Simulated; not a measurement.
**A computed series for InAgTe2: response to strain**

The reference is InAgTe$_{2}$ in the chalcopyrite structure (space group I-42d, No. 122).

```yaml
crystal:
  lattice:
    - [-3.21597, 3.21597, 6.38292]
    - [3.21597, -3.21597, 6.38292]
    - [3.21597, 3.21597, -6.38292]
  atoms:
    - { symbol: In, position: [0.50000, 0.50000, 0.00000] }
    - { symbol: In, position: [0.25000, 0.75000, 0.50000] }
    - { symbol: Te, position: [0.37500, 0.36624, 0.49124] }
    - { symbol: Te, position: [0.63376, 0.12500, 0.00876] }
    - { symbol: Te, position: [0.87500, 0.88376, 0.50876] }
    - { symbol: Te, position: [0.11624, 0.62500, 0.99124] }
    - { symbol: Ag, position: [0.00000, 0.00000, 0.00000] }
    - { symbol: Ag, position: [0.75000, 0.25000, 0.50000] }
```

Cartesian axes are those of the cell as printed.

Strains are applied to the cell and any free atomic positions relax.

All numbers come from PBEsol, PAW, 420 eV (no spin-orbit coupling).

Candidates:
(a) uniaxial strain ε_xx = −3.00 %
(b) uniaxial strain ε_xx = −2.25 %
(c) uniaxial strain ε_xx = −0.75 %

Notes on the quantities. energy relative to the base: free energy F.

Question: Order them by energy relative to the base, lowest first.

Answer: (c) uniaxial strain ε_xx = −0.75 % (+0.3 meV/atom), (b) uniaxial strain ε_xx = −2.25 % (+3.0 meV/atom), (a) uniaxial strain ε_xx = −3.00 % (+5.3 meV/atom)

No phonon test of stability was made.
